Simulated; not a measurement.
Consider InP in the zinc blende structure (space group F-43m, No. 216).

```xyz
2
Lattice="0.0000 2.9798 2.9798 2.9798 0.0000 2.9798 2.9798 2.9798 0.0000" Properties=species:S:1:pos:R:3 pbc="T T T"
P      4.4696     4.4696     4.4696
In     0.0000     0.0000     0.0000
```

Computed with PBE, PAW, 420 eV (spin-orbit coupling left out).

One change was made to it. Results:

```csv
quantity,base,after
Fermi level relative to the doped band's edge (positive inside the band; to 0.05 eV),–,+0.20 eV
gap between the host's bands,0.44 eV,0.46 eV
gap character,direct at Γ,direct at Γ
```

Question: Which change produced these results?
A) electrons 3.0×10^21 cm⁻³
B) electrons 7.0×10^21 cm⁻³
C) holes 3.0×10^21 cm⁻³
D) electrons 1.0×10^21 cm⁻³
E) holes 1.0×10^21 cm⁻³

Answer: E, holes 1.0×10^21 cm⁻³. For comparison, the Fermi level from band edge in the other runs: electrons 3.0×10^21 cm⁻³ gives +1.45 eV; electrons 1.0×10^21 cm⁻³ gives +1.15 eV; electrons 7.0×10^21 cm⁻³ gives +1.70 eV; holes 3.0×10^21 cm⁻³ gives +0.45 eV.

Charged cell with a jellium background: band edges are those of the host's band count, and energies are not comparable with the neutral cell. No symmetry-breaking start was tried, so stability is untested.
